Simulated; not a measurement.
Consider this model of hydrogenated liquid or glassy (it is in mid-quench) carbon (C$_{60}$H$_{16}$). The frame is taken from the quench, at a set temperature of 1575 K (mean kinetic temperature of the ramp that ends there 1861 K), run with the CHGNet potential and a short-range wall. The volume is set by the preparation, not predicted. It is a model cell: composition and starting density were chosen by hand, and all elements were melted together. Levels lie close to the Fermi energy in this frame, and no moments were tried. The stretch lasted under a few ps.

```
C15H4
1.0
    8.68282     0.00000     0.00000
    0.00000     8.68282     0.00000
    0.00000     0.00000     8.68282
C H
60 16
Direct
  0.64485   0.72020   0.59835
  0.14642   0.09284   0.58759
  0.80339   0.36840   0.63181
  0.05728   0.38127   0.34791
  0.25934   0.40628   0.55936
  0.91173   0.75933   0.59245
  0.75917   0.80622   0.66722
  0.13353   0.52544   0.94932
  0.53376   0.05116   0.77990
  0.36741   0.39350   0.98160
  0.43324   0.13629   0.84635
  0.78628   0.04509   0.97893
  0.21782   0.81137   0.55476
  0.62825   0.06002   0.25578
  0.91876   0.27275   0.39034
  0.95184   0.79837   0.15851
  0.47562   0.28081   0.89789
  0.92890   0.15030   0.96688
  0.23726   0.08390   0.04619
  0.20222   0.12290   0.42176
  0.83463   0.52702   0.02300
  0.64995   0.43687   0.15522
  0.30175   0.06974   0.89574
  0.34066   0.44105   0.13581
  0.24759   0.03805   0.31094
  0.97647   0.45269   0.96181
  0.86353   0.70852   0.06563
  0.50295   0.14048   0.21971
  0.47000   0.28225   0.31105
  0.82010   0.88675   0.37970
  0.73726   0.00713   0.14530
  0.69627   0.43665   0.01209
  0.09385   0.81496   0.26716
  0.79562   0.26404   0.49399
  0.21300   0.95365   0.64672
  0.20873   0.31760   0.39823
  0.63352   0.33427   0.87205
  0.24917   0.46636   0.85550
  0.71658   0.28040   0.74739
  0.63269   0.15752   0.67892
  0.33174   0.08815   0.19747
  0.70803   0.12187   0.52881
  0.10880   0.79191   0.41981
  0.97266   0.28263   0.87453
  0.06100   0.32715   0.71757
  0.95126   0.85467   0.47843
  0.97981   0.59957   0.58462
  0.69201   0.01563   0.41629
  0.93384   0.45936   0.65091
  0.46577   0.88288   0.75845
  0.20550   0.36161   0.72029
  0.47794   0.76047   0.64650
  0.55073   0.41586   0.30369
  0.34014   0.71041   0.57912
  0.30176   0.93075   0.80572
  0.38055   0.51985   0.51331
  0.52720   0.54249   0.42173
  0.84229   0.89494   0.21262
  0.64489   0.62536   0.47199
  0.32469   0.35729   0.26509
  0.93300   0.15319   0.32317
  0.75861   0.40170   0.22010
  0.75523   0.80730   0.80889
  0.74897   0.75233   0.03077
  0.98806   0.12795   0.07247
  0.14172   0.01586   0.09694
  0.70926   0.07685   0.90260
  0.11098   0.59882   0.56680
  0.22756   0.83989   0.86778
  0.07683   0.52036   0.35493
  0.08461   0.33898   0.23109
  0.18707   0.63791   0.00091
  0.19608   0.75371   0.20106
  0.74535   0.59415   0.39560
  0.35015   0.56913   0.14776
  0.01595   0.12362   0.62011
```

Method: PBE-D3(BJ), scalar-relativistic without spin-orbit coupling (plane waves to 420 eV, PAW). Sampling: one k-point at (1/4, 1/4, 1/4); Fermi-Dirac width 0.1 eV; no spin polarisation. One k-point is coarse where levels lie close to the Fermi energy, as here: forces can move by some tenths of an eV/Å on a denser mesh.

What static pressure (without the ions' kinetic part) does the frame have on this sampling and cutoff?

-2.44 GPa

List the forces that the calculation returns.


```
atom     Fx     Fy     Fz
----  -----  -----  -----
C1    -4.16   1.85   1.94
C2    -1.92  -1.69  -2.23
C3    -2.62  -2.67  -0.14
C4    -1.18   0.18  -0.87
C5     3.26  -0.30  -1.68
C6    -2.31  -2.90   3.69
C7     1.90  -3.56   2.57
C8    -3.10   1.02  -0.01
C9     3.95  -4.91  -7.69
C10    0.13   0.09  -3.35
C11   -1.79   5.51   4.02
C12    4.84   2.48   4.92
C13    0.20   1.62  -0.92
C14    4.85  -3.14   0.68
C15   -0.02  -1.54  -1.49
C16    2.32  -0.56   1.00
C17    1.79   3.20   2.17
C18   -3.27  -1.80  -0.20
C19    2.76  -1.39   0.81
C20   -2.63   4.02   5.42
C21    5.92   0.81  -1.98
C22   -0.22  -0.59   7.77
C23   -2.27  -1.54   3.52
C24   -0.26   2.82  -3.41
C25    0.77  -0.73   1.05
C26    1.69  -0.01  -0.51
C27   -2.34  -5.57  -1.96
C28   -5.67   4.22   3.19
C29   -0.53  -4.96  -3.66
C30   -0.49   5.11  -0.67
C31    2.38  -2.49  -2.30
C32   -1.19  -0.42  -5.74
C33    3.77  -5.21  -5.18
C34    2.28   1.47   0.34
C35    0.19  -2.30  -0.16
C36    1.59   0.06   2.36
C37   -1.74   3.33   5.06
C38    2.49  -3.22   1.82
C39   -0.41   2.31  -1.57
C40    2.49  -5.23  -1.94
C41    1.56   0.31  -6.32
C42   -1.60   3.63   3.72
C43   -3.36   4.24   1.60
C44    0.85   1.92   0.22
C45   -9.14  -0.44   2.64
C46    1.02  -1.55  -2.35
C47    0.52   0.62   2.84
C48    0.83  -3.86  -4.93
C49    1.96  -0.01  -0.23
C50   -0.44   3.52  -0.72
C51    6.52   4.77  -2.57
C52    2.25   1.81   2.07
C53    2.13   4.11  -1.42
C54    2.86  -3.92  -0.57
C55   -3.93  -3.31  -0.90
C56   -2.23   3.56   1.66
C57   -3.62  -4.75  -0.43
C58   -3.40   4.72   4.25
C59    3.16  -0.11  -2.45
C60    0.27  -3.35   5.45
H61   -0.20   2.34   0.94
H62    0.10   0.86   0.46
H63    0.07   0.72  -3.02
H64    0.59   0.45   0.38
H65    0.37   0.95   0.69
H66    0.09   0.08  -1.69
H67   -3.25   0.83  -2.99
H68   -1.66  -0.08   0.21
H69    0.95   0.44  -0.68
H70   -1.39  -2.80  -0.30
H71   -1.38   0.87  -0.74
H72   -1.81  -1.56  -0.09
H73   -0.92   1.36   0.52
H74   -0.21   0.93   1.00
H75   -1.49  -0.26  -0.33
H76    2.50  -0.46  -0.58
```
(forces in eV/Å)
